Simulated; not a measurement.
Base system: W$_{2}$C (space group P-3m1, No. 164; a = 3.042 Å, c = 4.647 Å). Axes: x lies along a and z along c of the hexagonal cell.

Computed with r2SCAN+rVV10 (PAW, spin-orbit coupling left out).

One thing is altered: an isotropic linear strain of −1.60 %, atoms relaxed at fixed cell.

### Question
Predict the stress tensor and what it implies for the stiffness.

### Answer
Stress of the strained cell less that of the base (GPa, compression positive):
```
   17.4     0.0     0.0
    0.0    17.4     0.0
    0.0     0.0    20.1
```

Then B = −ΔP/(ΔV/V₀) with ΔV/V₀ = -0.0472 gives secant stiffness values (nonlinear terms included at this strain): B (at held cell shape, above the free-shape value) ≈ 387 GPa.

As a check, the harmonic strain energy −½ V₀ Δσ:ε is 34 meV/atom; the computed energy rise is 32 meV/atom.

No phonon test of stability was made. The final runs are not spin-polarised.
